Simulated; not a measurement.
Consider a periodic stack without vacuum, rock-salt TiN (1 1 0) on tetragonal HfO2 (1 0 0), 2 La on Hf sites of the substrate and one O taken out at each interface (film strained to the substrate, started from cuts of the bulks and a machine-learned relaxation; slabs La4Hf12O30 and N18Ti18, which can lie off the formulas): substrate slab La4Hf12O30, film N18Ti18, surface cells [[0, -1], [2, 0]] and [[1, -1], [1, 2]], film strained by -2.0 and +1.2 %, outermost planes HfO/HfO and NTi/NTi as cut, which need not be the usual terminations and can put a slab off its formula. Its start:

```
CELL_PARAMETERS angstrom
      5.26406     0.00000     0.12380
      0.00000     7.20873     0.15785
      0.59339     3.85613    26.20613
ATOMIC_POSITIONS crystal
  La 0.49571 0.30470 0.04396
  La 0.49473 0.78861 0.05545
  Hf 0.05396 0.01091 0.12951
  Hf 0.00386 0.50393 0.13038
  O  0.70725 0.60101 0.99798
  O  0.20444 0.02961 0.05450
  O  0.23317 0.53324 0.06594
  O  0.86595 0.26405 0.10623
  O  0.80600 0.76794 0.11963
  O  0.35790 0.19050 0.13092
  O  0.27701 0.74101 0.13894
  Hf 0.47173 0.20952 0.20155
  Hf 0.53164 0.72656 0.19468
  Hf 0.96440 0.93288 0.26484
  Hf 0.00973 0.41495 0.27200
  O  0.73696 0.98010 0.19278
  O  0.65365 0.46452 0.18007
  O  0.23180 0.94934 0.20693
  O  0.14185 0.38675 0.19762
  O  0.76213 0.18231 0.26539
  O  0.82043 0.66655 0.25730
  O  0.26420 0.16716 0.27584
  O  0.33717 0.59895 0.26050
  Hf 0.49776 0.11922 0.33627
  Hf 0.45552 0.61963 0.33280
  Hf 0.98516 0.81833 0.40188
  Hf 0.93839 0.29885 0.40805
  O  0.67241 0.86662 0.33178
  O  0.67668 0.37141 0.33966
  O  0.15899 0.82534 0.32768
  O  0.16203 0.40517 0.34331
  O  0.72720 0.05264 0.40807
  O  0.79992 0.56403 0.41600
  O  0.23504 0.06628 0.39463
  O  0.31369 0.63628 0.40673
  Hf 0.41177 0.01304 0.47273
  Hf 0.46301 0.52154 0.47249
  La 0.98202 0.72474 0.56198
  La 0.96630 0.24030 0.54705
  O  0.60563 0.76243 0.49345
  O  0.66802 0.26311 0.48151
  O  0.10522 0.83837 0.47259
  O  0.19117 0.28049 0.46292
  O  0.71826 0.46185 0.59569
  O  0.27341 0.00485 0.54757
  O  0.22570 0.49227 0.53478
  N  0.47120 0.14055 0.65897
  N  0.14865 0.48743 0.65595
  N  0.81778 0.81421 0.65204
  N  0.96491 0.11031 0.71079
  N  0.62758 0.44733 0.71207
  N  0.30209 0.77638 0.71058
  N  0.78269 0.74256 0.76998
  N  0.44748 0.07578 0.77008
  N  0.11274 0.40890 0.77020
  N  0.26622 0.70611 0.82775
  N  0.93078 0.04102 0.82789
  N  0.59822 0.37215 0.82835
  N  0.08090 0.33494 0.88825
  N  0.75229 0.66819 0.88530
  N  0.41487 0.00401 0.88716
  N  0.56035 0.29587 0.94502
  N  0.23498 0.63595 0.93997
  N  0.90282 0.97075 0.94080
  Ti 0.63544 0.94322 0.70987
  Ti 0.29081 0.28084 0.71088
  Ti 0.96673 0.61317 0.71058
  Ti 0.79391 0.31688 0.65978
  Ti 0.48486 0.63496 0.65755
  Ti 0.15504 0.97511 0.66138
  Ti 0.93345 0.53846 0.82709
  Ti 0.59957 0.87514 0.82660
  Ti 0.26309 0.20771 0.82746
  Ti 0.11620 0.90886 0.77077
  Ti 0.77841 0.24071 0.77146
  Ti 0.44741 0.57548 0.77152
  Ti 0.22744 0.13370 0.93774
  Ti 0.90285 0.48641 0.94134
  Ti 0.58355 0.79329 0.93751
  Ti 0.41396 0.49915 0.88782
  Ti 0.08674 0.83708 0.88638
  Ti 0.74503 0.17125 0.88902
```

The start was prepared with a machine-learned potential, and the result is one local minimum, with the in-plane cell held and forces under 0.04 eV/Å; the film can end far from its bulk form.

These are PBE (plane waves to 420 eV, PAW) values and carry that method's errors. Spin–orbit coupling is left out; the runs are not spin-polarised; PBE gaps are too small against experiment. Its k-point mesh 5×4×1, Fermi–Dirac width 0.05 eV.

Question: Predict the relaxed stack's period along the normal, the height between the nearest atoms of the two slabs at each interface, and the number and mean length of the La–Ti, La–N and O–Ti contacts across both interfaces together (within 1.22 times the sum of covalent radii).

Answer: The period is 26.19 Å and the heights between the nearest atoms of the two slabs at the two interfaces is 1.35 and 1.34 Å. The La–Ti contacts across the interfaces within 1.22 times the sum of covalent radii is 18, mean 3.69 Å and the La–N contacts across the interfaces within 1.22 times the sum of covalent radii comes out as 6, mean 2.73 Å. The O–Ti contacts across the interfaces within 1.22 times the sum of covalent radii comes out as 4, mean 2.02 Å.
